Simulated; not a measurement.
diamond-type Si, (110) cell, strained to Si -2.0% (held in plane at the lattice of Si strained by -2 %): strain -1.97 and -2.05 % in plane, +1.10 % along the normal after relaxing.

```yaml
crystal:
  lattice:
    - [3.79166, 0.00000, 0.00000]
    - [0.00000, 5.35800, 0.00000]
    - [0.00000, 0.00000, 3.91077]
  atoms:
    - { symbol: Si, position: [0.00000, 0.99781, 0.00000] }
    - { symbol: Si, position: [0.50000, 0.25219, 0.00000] }
    - { symbol: Si, position: [0.50000, 0.49781, 0.50000] }
    - { symbol: Si, position: [0.00000, 0.75219, 0.50000] }
```

Values marked by level come from PBE (plane waves to 420 eV, PAW); r2SCAN (plane waves to 500 eV, PAW); PBE with spin-orbit coupling (plane waves to 420 eV, PAW); HSE06 (plane waves to 420 eV, PAW); HSE06 with spin-orbit coupling (plane waves to 420 eV, PAW). Geometries and values that name no level are of the first. Values not marked SOC have no spin–orbit coupling; PBE gaps are too small against experiment. Its k-point mesh 8×6×8, Fermi–Dirac width 0.01 eV. HSE06 ran on meshes of its own (5×4×5, 5×3×4); its edges and gaps are taken over the mesh and over extra points off it, mostly where PBE has its edges.

All levels ran on one geometry.

```csv
level,mesh,gap (eV),valence edge over the mean potential (eV),conduction edge (eV)
PBE,8×6×8,0.27,5.05,5.32
r2SCAN,8×6×8,0.44,4.98,5.42
HSE06,5×4×5,0.83,4.70,5.53
PBE+SOC,8×6×8,0.26,5.06,5.32
HSE06+SOC,5×3×4,0.82,4.72,5.54
```
